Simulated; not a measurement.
What uniaxial strain ε_yy = +0.70 % does to ZnS

The parent structure is ZnS in the wurtzite structure (space group P6_3mc, No. 186; a = 3.845 Å, c = 6.306 Å). Axes: x lies along a and z along c of the hexagonal cell.

Now apply this change: uniaxial strain ε_yy = +0.70 %, all other strain components held at zero; the atoms relax in the strained cell.

Level of theory: PBE, PAW, cutoff 420 eV, without spin-orbit coupling, earlier PAW set. Γ-centred 10×10×5 mesh, Fermi–Dirac width 0.05 eV.

```json
[
 {"quantity": "volume per atom", "base": "20.19 Å³", "changed": "20.33 Å³", "shift": "+0.14 Å³"},
 {"quantity": "space group", "base": "P6_3mc (No. 186)", "changed": "Cmc2_1 (No. 36)", "shift": "–"},
 {"quantity": "shortest interatomic distance", "base": "2.357 Å", "changed": "2.362 Å", "shift": "+0.005 Å"},
 {"quantity": "energy relative to the base (free energy F)", "base": "0 meV/atom", "changed": "+0.3 meV/atom", "shift": "+0.3 meV/atom"},
 {"quantity": "pressure (mean of the normal stresses, compression positive)", "base": "0.00 GPa", "changed": "-0.47 GPa", "shift": "-0.47 GPa"},
 {"quantity": "band gap", "base": "2.07 eV", "changed": "2.04 eV", "shift": "-0.036 eV"},
 {"quantity": "gap character", "base": "direct at Γ", "changed": "direct at Γ", "shift": "–"},
 {"quantity": "electron mass", "base": "0.16 mₑ along c, 0.18 mₑ across (at Γ)", "changed": "0.16 mₑ along z, 0.18 mₑ across (at Γ)", "shift": "–"},
 {"quantity": "hole mass", "base": "–", "changed": "0.17 mₑ along x, 1.7 mₑ across (at Γ)", "shift": "–"},
 {"quantity": "valence-band top at Γ (three highest levels, from the VBM)", "base": "0.00, 0.00, -0.07 eV", "changed": "0.00, -0.03, -0.07 eV", "shift": "–"},
 {"quantity": "stress (xx, yy, zz, yz, xz, xy; compression positive)", "base": "–", "changed": "(-0.35, -0.80, -0.27, 0.00, 0.00, 0.00) GPa", "shift": "–"}
]
```

Masses are band curvatures over ±0.01 Å⁻¹ around the edge. No phonon test of stability was made. k-point labels follow each cell's own Brillouin zone.
